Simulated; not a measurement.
Effect of biaxial strain −1.25 %, plane normal [111], relaxed out of plane on Cs2AgBiBr6

The parent structure is Cs₂AgBiBr₆ (space group Fm-3m, No. 225; a = 11.479 Å). Axes: x, y, z lie along the cube axes.

Modification: compressive biaxial strain of 1.25 % in the plane normal to [111], as in epitaxy on a mismatched substrate; the out-of-plane cell vector and the atoms relax.

Computed with PBE, PAW, 420 eV (without spin-orbit coupling). k-mesh 5×5×5 (Γ-centred); smearing 0.05 eV (Fermi–Dirac).

The volume per atom drops by 0.429 Å³, from 37.81 Å³ to 37.39 Å³ and the space group changes from Fm-3m (No. 225) to R-3m (No. 166). The energy grows by 1.0 meV/atom and the pressure (mean of the normal stresses, compression positive) goes up by 0.24 GPa (-0.01 GPa → 0.23 GPa). The band gap falls by 0.03 eV (1.33 eV → 1.30 eV) and the gap character amounts to indirect, F → L. The smallest direct gap drops by 0.01 eV, from 2.30 eV to 2.29 eV and the electron mass is still 0.35 mₑ along k, 0.26 mₑ across (at L). The valley order (the lowest conduction-band minima on the path, energy above the VBM, named in the base's zone) comes out as L along [1-1-1] 1.30 eV; L along [111] 1.34 eV; a point along [1-10], about 0.3 Å⁻¹ from Γ 1.99 eV; a point along [10-1], about 0.6 Å⁻¹ from Γ 2.27 eV and the out-of-plane strain amounts to +1.38 %. The ratio −ε⊥/ε∥ is 1.11 and the mean in-plane stress (compression positive) amounts to +0.4 GPa.

With Bi present, leaving out spin-orbit coupling can change the band edges. Effective masses come from finite differences of ±0.01 Å⁻¹. Along k means along the line from Γ to the band edge. Whether these cells are dynamically stable was not tested. Labels are those of the standard path for the cell's own space group.
